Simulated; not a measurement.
**How the cohesive energy of MgSe (F-43m, No. 216, 2 atoms in the cell; start mp-13031; another space group than a measured phase of this formula) moves with the method**

No measured value is used here.

```csv
level (code),value (eV/atom),cell (Å³/atom)
LDA,(withheld),25.30
PBE,(withheld),26.93
PBEsol,3.57,26.16
PBE-D3(BJ),3.59,25.84
r²SCAN,3.59,26.28
r²SCAN+rVV10,3.71,26.04
```

Q: Some entries are withheld; supply them.

A: 
- LDA, value (eV/atom): 3.88
- PBE, value (eV/atom): 3.32

LDA, PBE, PBEsol, PBE-D3(BJ), r²SCAN, r²SCAN+rVV10: the relaxation could not lower the start's symmetry, so the cell can be a saddle point above a distorted one. Each level is taken at its own relaxed cell. Cutoffs differ between the levels. The program's density-functional and Hartree–Fock values are scalar-relativistic unless marked +SOC, with PAW data made under PBE.

A start named mp-… is a Materials Project structure, which need not be a measured phase.
